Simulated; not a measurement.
A calculation on antifluorite Li2Te returned lattice constant a 6.344 Å, bulk modulus 29.7 GPa, cohesive energy 3.37 eV/atom, formation enthalpy -1.070 eV/atom.

For reference: lattice constant a 6.517 Å (measured, temperature not stated, no zero-point or thermal correction; as tabulated in Syrotyuk et al. (2015), arXiv:1510.06546); formation enthalpy -1.229 eV/atom (measured, 298 K, copied from a table, unchecked, not corrected to a static lattice; as tabulated in Wang et al. (2021), doi:10.1038/s41598-021-94550-5).

Q: Which level of theory produced these numbers?
A. LDA
B. PBE0
C. PBEsol
D. PBE

A: A, LDA

The others give: PBEsol 6.444 Å, 27.2 GPa, 3.09 eV/atom, -1.028 eV/atom; PBE 6.515 Å, 26.0 GPa, 2.92 eV/atom, -1.046 eV/atom; PBE0 6.482 Å, 27.5 GPa, 2.94 eV/atom, -1.191 eV/atom.

Unless a cell is named, each level is at its own relaxed cell (LDA 21.28, PBE 23.04, PBE0 22.69, PBEsol 22.30 Å³/atom).

The program's density-functional and Hartree–Fock values are scalar-relativistic unless marked +SOC, with PAW data made under PBE.
